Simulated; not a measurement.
Starting structure for the (322) surface of bcc Mo in its 1x1 cell, outermost plane spacing 0.38 Å in the ideal cut.

```yaml
crystal:
  lattice:
    - [4.47007, 0.00000, 0.00000]
    - [-2.23504, 9.21529, 0.00000]
    - [0.00000, 0.00000, 26.50000]
  atoms:
    - { symbol: Mo, position: [0.85294, 0.70588, 0.30473] }
    - { symbol: Mo, position: [0.70588, 0.41176, 0.31920] }
    - { symbol: Mo, position: [0.55882, 0.11765, 0.33366] }
    - { symbol: Mo, position: [0.41176, 0.82353, 0.34812] }
    - { symbol: Mo, position: [0.26471, 0.52941, 0.36259] }
    - { symbol: Mo, position: [0.11765, 0.23529, 0.37705] }
    - { symbol: Mo, position: [0.97059, 0.94118, 0.39152] }
    - { symbol: Mo, position: [0.82353, 0.64706, 0.40598] }
    - { symbol: Mo, position: [0.67647, 0.35294, 0.42045] }
    - { symbol: Mo, position: [0.52941, 0.05882, 0.43491] }
    - { symbol: Mo, position: [0.38235, 0.76471, 0.44937] }
    - { symbol: Mo, position: [0.23529, 0.47059, 0.46384] }
    - { symbol: Mo, position: [0.08824, 0.17647, 0.47830] }
    - { symbol: Mo, position: [0.94118, 0.88235, 0.49277] }
    - { symbol: Mo, position: [0.79412, 0.58824, 0.50723] }
    - { symbol: Mo, position: [0.64706, 0.29412, 0.52170] }
    - { symbol: Mo, position: [0.50000, 0.00000, 0.53616] }
    - { symbol: Mo, position: [0.35294, 0.70588, 0.55063] }
    - { symbol: Mo, position: [0.20588, 0.41176, 0.56509] }
    - { symbol: Mo, position: [0.05882, 0.11765, 0.57955] }
    - { symbol: Mo, position: [0.91176, 0.82353, 0.59402] }
    - { symbol: Mo, position: [0.76471, 0.52941, 0.60848] }
    - { symbol: Mo, position: [0.61765, 0.23529, 0.62295] }
    - { symbol: Mo, position: [0.47059, 0.94118, 0.63741] }
    - { symbol: Mo, position: [0.32353, 0.64706, 0.65188] }
    - { symbol: Mo, position: [0.17647, 0.35294, 0.66634] }
    - { symbol: Mo, position: [0.02941, 0.05882, 0.68080] }
    - { symbol: Mo, position: [0.88235, 0.76471, 0.69527] }
```

The numbers are results of PBE (plane waves to 420 eV, PAW), not measurements.

Slab: 28 atoms, 10.3 Å thick at the start (thin: gaps and levels are the slab's own); k 9x4x1, smearing 0.1 eV, dipole-corrected; all atoms relaxed; held to the part of the start's symmetry that mesh and held atoms allow; no spin, no spin-orbit, no U.

Task: Which atoms move most when this structure relaxes, how far, and what energy is gained?

Result: the energy falls by 1.63 eV. Moves over a fifth of the largest (Å, atoms counted from 1):

| atom | Δx | Δy | Δz |
|---|---|---|---|
| Mo1 | 0.00 | -0.06 | 0.29 |
| Mo28 | 0.00 | 0.06 | -0.29 |
| Mo2 | 0.00 | -0.01 | 0.20 |
| Mo27 | 0.00 | 0.01 | -0.20 |
| Mo3 | 0.00 | -0.04 | 0.17 |
| Mo26 | 0.00 | 0.04 | -0.17 |
| Mo4 | 0.00 | -0.05 | 0.09 |
| Mo25 | 0.00 | 0.05 | -0.09 |
| Mo7 | 0.00 | 0.02 | -0.08 |
| Mo22 | 0.00 | -0.02 | 0.08 |

Path of the relaxation:

```
step  E − E_final (eV)  largest force component (eV/Å)
----  ----------------  ------------------------------
1                1.631                           2.259
2                0.173                           0.464
3                0.049                           0.257
4                0.002                           0.050
5                0.000                           0.027
6                0.000                           0.020
```
